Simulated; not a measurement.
Defect calculation: Eu on the Mg site in rock-salt MgO

Method: PBE, PAW (plane waves to 420 eV). Cell: 64 sites, 2×2×2 repeats of a cell of 8 atoms; final energies on a 2×2×2 shifted mesh. Site at the start: the Mg site. Energies of charged states are corrected for periodic images (point charge plus alignment at distant sites). Dielectric constants: PBE linear response of the host. Host gap at this level: 4.46 eV. These values are not converged in cell size to better than tenths of an eV. Levels are measured in PBE's own, too narrow, gap. Spin–orbit coupling is left out, and no Hubbard U is applied to the open shells. Each state is the lowest found from its start.

Formation energies E_f are given with the Fermi level at the valence-band maximum. Chemical conditions: Mg-rich (Δμ(Mg) = 0.00 eV, Δμ(Eu) = -0.22 eV, bounded by EuO (Fm-3m); only phases computed here count, gases as isolated molecules at 0 K); O-rich (Δμ(Mg) = -5.37 eV, Δμ(Eu) = -5.59 eV, bounded by EuO (Fm-3m); only phases computed here count, gases as isolated molecules at 0 K). Eu₂O₃, the stable europium oxide in oxygen, is not among the phases computed, so the O-rich limit on Eu is too loose and the O-rich formation energies are likely much too low. Reference phases: Eu: bcc Eu, ferromagnetic, Mg: hcp Mg.

Charges with a result: +1, 0, −1. Others weren't obtained, and one of them could lie lower, also by skipping a charge.

```tsv
charge	moment (μB)	point group	largest move off a lattice site (Å)	image correction with alignment (eV)	E_f, Mg-rich (eV)	E_f, O-rich (eV)
+1	6.0	Oh	0.11	0.70	0.01	0.01
0†	7.0	–	0.17	0.00	2.93	2.93
−1†	8.0	–	0.17	-0.35	–	–
```

† Not settled in this cell, so no level is given: charge 0: a level filled in part; charge −1: a large or scattered potential alignment, level within 0.1 eV of a band edge or past it.

Point groups are those of the whole cell at tolerances of 0.03 and 0.1 Å ("near" where only the looser one holds); none is given for unsettled states.

Starting moments that weren't kept: charge −1 began with 6 μB and ended with 8.0.

Flagged in the runs: a doubtful potential alignment.

All states together cost very roughly 40 core-minutes.
